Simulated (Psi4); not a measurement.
Psi4 1.11, CCSD(T)/def2-svp, cc_type df, scf_type df, freeze_core True: ethylenediamine (NCCN), 12 atoms. The geometry is a generated start, not checked to be a minimum at this level.

| Item | Result |
|---|---|
| task | energy |
| basis | def2-svp |
| memory | 7 GB |
| scf_type | df |
| freeze_core | true |
| guess | auto, which took SAD (default) |
| diis_max_vecs | 10 (default) |
| scf_initial_accelerator | adiis (default) |
| e_convergence | 1e-08 (default) |
| d_convergence | 1e-08 (default) |
| basis functions (reference run) | 96 |

```xyz
12

N      1.8192     0.3288    -0.2468
C      0.5964     0.0555     0.4897
C     -0.5330    -0.2916    -0.4789
N     -1.7471    -0.5902     0.2632
H      2.5751     0.5415     0.3964
H      1.6930     1.1377    -0.8502
H      0.2693     0.8967     1.1262
H      0.7784    -0.8025     1.1404
H     -0.2525    -1.1833    -1.0444
H     -0.6505     0.5386    -1.1990
H     -2.4904    -0.8617    -0.3703
H     -2.0580     0.2306     0.7738
```

The reference run has method = ccsd(t), cc_type = df; it is not itself proven converged. Each setting ran once; only counts and results are compared.

Settings tried, all else as in the reference:
- method = dlpno-ccsd(t), pno_convergence = tight
- method = dlpno-ccsd(t0), pno_convergence = loose
- method = dlpno-ccsd(t0), pno_convergence = normal
- method = dlpno-ccsd(t), pno_convergence = loose
- method = dlpno-ccsd(t0), pno_convergence = tight
- method = dlpno-ccsd(t), pno_convergence = normal

Question: Sort the settings: which keep to the reference within 1.0 meV/atom in energy, and which don't?

Answer: Within it: method = dlpno-ccsd(t), pno_convergence = tight. At the edge (between 0.75 and 1.33 times the tolerance): method = dlpno-ccsd(t), pno_convergence = normal. Outside: method = dlpno-ccsd(t0), pno_convergence = tight; method = dlpno-ccsd(t0), pno_convergence = normal; method = dlpno-ccsd(t), pno_convergence = loose; method = dlpno-ccsd(t0), pno_convergence = loose.

| setting | energy against the reference |
|---|---|
| method = dlpno-ccsd(t), pno_convergence = tight | +0.41 meV/atom |
| method = dlpno-ccsd(t), pno_convergence = normal | +1.3 meV/atom |
| method = dlpno-ccsd(t0), pno_convergence = tight | +1.7 meV/atom |
| method = dlpno-ccsd(t0), pno_convergence = normal | +2.5 meV/atom |
| method = dlpno-ccsd(t), pno_convergence = loose | +7.2 meV/atom |
| method = dlpno-ccsd(t0), pno_convergence = loose | +8.1 meV/atom |

Total energies are compared; such shifts often cancel in part in energy differences. (T0) leaves out the off-diagonal Fock couplings of the triples. The tolerance is a choice made for this comparison.
